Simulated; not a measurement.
# Worked example: self-consistent single point of YN (I4mm, 2 atoms in the cell) in the unnamed code

Method of the run: PBE (plane waves, PAW; the unnamed code).

This input was run:

Unnamed-code input:
```yaml
# YN
crystal:
  lattice:
    - [0.000000, 2.427800, 2.427800]
    - [2.427800, 0.000000, 2.427800]
    - [2.427800, 2.427800, 0.000000]
  atoms:
    - { symbol: Y, position: [0.010297, 0.010297, -0.010297] }
    - { symbol: N, position: [0.500000, 0.500000, 0.500000] }
basis:
  ecutwfc: 420.0
kpoints:
  mp_grid: { grid: [9, 9, 9] }
hamiltonian:
  xc: pbe
  pseudopotentials: { kind: paw }
scf:
  occupations: { method: fermi_dirac, width: 0.01 }
output:
  forces: true
  eigenvalues: true
  stress: true
```

Output, abridged:

```
WARN dft: RAYON_NUM_THREADS=1 ignored (pool sized by the plan → 1); use --threads N
Pseudopotentials: kind: paw
Pseudopotential: Y, paw, valence charge 11
Pseudopotential: N, paw, valence charge 5
Crystal: 2 atoms, lattice volume = 28.620 Å³
Basis set: ecut = 420 eV, 537 PW (Γ), exchange–correlation on 48×48×48 points (8 copies of the dense FFT grid, shifted against one another)
Bands: 12, of which v1, the nominal top of the filled ones, is band 8 counted from 1 (7 counted from 0)
Symmetry: 8 space group operations
Space group: I4mm (ITA 107), of the structure as read, at distance tolerance 3.1e-5 Å
k-points: 75 of 729 (time reversal used)
Initial density: superposition of atomic densities (neutral atoms: chi_scale 0, normalization atom), corrected by the library's trained network
Initial wavefunctions: pseudopotential atomic-orbital guess
Eigensolver: davidson
Functional: x = pbe(κ = 0.804, μ = 0.2195149727645171), c = pbe(β = 0.06672455060314922)
SCF iter   1: F=—  HF=-4236.063559 eV  |F-HF|=—  |Δ(HF+E_count)|=         —  Δρ=5.04e-4  dr2=3.44e-5  ethr=1.77e-3  ⟨swp⟩=6.1  Hψ=4850  notcnv=0
all-band conjugate gradients solve this SCF's bands
preconditioner: auto → none
SCF iter   2: F=—  HF=-4236.063568 eV  |F-HF|=—  |Δ(HF+E_count)|=   9.33e-6  Δρ=2.35e-4  dr2=5.64e-6  ethr=2.15e-7  ⟨swp⟩=3.0  Hψ=2602  notcnv=0
SCF iter   3: F=—  HF=-4236.063581 eV  |F-HF|=—  |Δ(HF+E_count)|=   1.23e-5  Δρ=1.15e-4  dr2=1.05e-6  ethr=3.53e-8  ⟨swp⟩=2.1  Hψ=1434  notcnv=0
iter 4 did not close the SCF: its close was put off for the readings that it lacked (scf_convergence_deferred on its scf_iter line)
SCF iter   4: F=-4236.063586 eV  HF=-4236.063586 eV  |F-HF|=1.10e-8  |Δ(HF+E_count)|=   5.05e-6  Δρ=9.82e-6  dr2=1.49e-8  ethr=6.53e-9  ⟨swp⟩=2.0  Hψ=1424  notcnv=0
iter 5 did not close the SCF: its close was put off for the readings that it lacked (scf_convergence_deferred on its scf_iter line)
SCF iter   5: F=-4236.063586 eV  HF=-4236.063586 eV  |F-HF|=1.40e-9  |Δ(HF+E_count)|=   1.66e-8  Δρ=3.41e-6  dr2=2.26e-9  ethr=9.29e-11  ⟨swp⟩=2.0  Hψ=1490  notcnv=0
SCF iter   6: F=-4236.063586 eV  HF=-4236.063586 eV  |F-HF|=2.91e-11  |Δ(HF+E_count)|=  5.33e-10  Δρ=7.02e-7  dr2=6.61e-11  ethr=1.41e-11  ⟨swp⟩=1.4  Hψ=2643  notcnv=0
SCF 1 converged in 6 iterations: F = -4236.063586 eV  dr2 = 6.61e-11
SCF converged after 6 iterations
Free energy (F): -4236.063586 eV
Harris-Foulkes:  -4236.063586 eV  (|F-HF|=2.91e-11)
Internal energy: -4236.063586 eV  (E = F + TS)
E sigma→0 (E₀):  -4236.063586 eV
Entropy (-TS):   -0.000000 eV (-0.000 meV/atom)
Fermi energy:    12.358187 eV
--- Per-component energies (eV) ---
  E_band       = -44.845870
  E_kinetic    = 438.656365
  E_local      = -594.733493  (includes V_loc(G=0)·N_el)
  E_nonlocal   = 94.885238
  E_hartree    = 183.618881
  E_xc         = -236.087205
  E_vxc        = -278.999555  (∫ρ·V_xc dr)
  E_paw        = -2952.243013  (= ΣΔE_a)
  E_vpaw       = -71.892382  (= ΣTr[D̂ρ^β])
  E_aug_tail   = 0.000098  (compensation charges beyond the density's cutoff)
  E_ewald      = -1170.160457
  E_smearing   = -0.000000  (= −TS)
  E_closure    = 0.000000  (closes the sum)
  Σ components = -4236.063586   (vs F -4236.063586, Δ=0.00e0)
--- Forces (eV/Å), atoms counted from 1 ---
  atom   1  Y      0.00000000     0.00000000    -0.08991742
  atom   2  N      0.00000000     0.00000000     0.08991820
  max |Σ_I F_I| component: 7.84e-7 eV/Å
--- Stress (GPa, compression-positive) ---
        5.153364       0.000000       0.000000
        0.000000       5.153364       0.000000
        0.000000       0.000000       5.751845
  P = ⅓ Tr σ = 5.3529 GPa (53.529 kbar)
  The stress holds the Pulay correction. Without it, at fixed plane waves, as pw.x and ABINIT print it: P = 5.0670 GPa
--- Band table (eV; the first three rows and the last of 75) ---
  k-point 0: bands = ["-28.4470", "-8.0845", "-8.0840", "-8.0840", "-0.6811", "12.2361", "12.2361", "12.2396", "15.4355", "15.4607", "15.4607", "16.6155"]
  k-point 1: bands = ["-28.4318", "-8.2490", "-8.0945", "-8.0945", "-0.4581", "11.4778", "11.8236", "11.8473", "15.5234", "15.7546", "15.7561", "17.3074"]
  k-point 2: bands = ["-28.3931", "-8.6339", "-8.1209", "-8.1209", "0.0865", "10.1292", "11.0373", "11.0503", "15.8316", "16.5472", "16.5499", "18.6767"]
  k-point 74: bands = ["-28.2735", "-8.9652", "-8.5093", "-8.4138", "-0.1638", "10.7807", "11.1880", "11.6318", "13.1633", "19.7052", "19.7086", "19.9781"]
```

The run converged in 6 iterations.

The starting cell has typed, rounded lattice constants, without a prior relaxation at this level. Its lattice was rescaled by up to half a per cent. One atom was moved a little off its site on purpose. With a pressure of about 5 GPa the cell is away from its equilibrium volume at this level. The unnamed code's pressure includes its estimate of the finite-basis (Pulay) stress.
